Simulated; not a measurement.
# Mg2Si: response to strain

Start from Mg2Si (space group Fm-3m, No. 225; a = 6.338 Å). Axes: x, y, z lie along the cube axes.

Strains are applied to the cell and any free atomic positions relax; under biaxial strain the out-of-plane vector relaxes too.

Level of theory: r2SCAN (PAW, spin-orbit coupling left out).

Candidates:
(a) biaxial strain −2.74 %, plane normal [111], relaxed out of plane
(b) biaxial strain −1.08 %, plane normal [111], relaxed out of plane
(c) tensor shear ε_xy = +0.32 %
(d) biaxial strain −3.83 %, plane normal [001], relaxed out of plane

For the base:

| Property | Result |
|---|---|
| Band gap | 0.45 eV |

Question: Order them by band gap, lowest first.

Answer: (d) biaxial strain −3.83 %, plane normal [001], relaxed out of plane (0.20 eV), (a) biaxial strain −2.74 %, plane normal [111], relaxed out of plane (0.25 eV), (b) biaxial strain −1.08 %, plane normal [111], relaxed out of plane (0.38 eV), (c) tensor shear ε_xy = +0.32 % (0.42 eV)

No phonon test of stability was made. The zero or small gap of Mg2Si under biaxial strain −2.74 %, plane normal [111], relaxed out of plane and Mg2Si under biaxial strain −3.83 %, plane normal [001], relaxed out of plane can change with the level of theory.
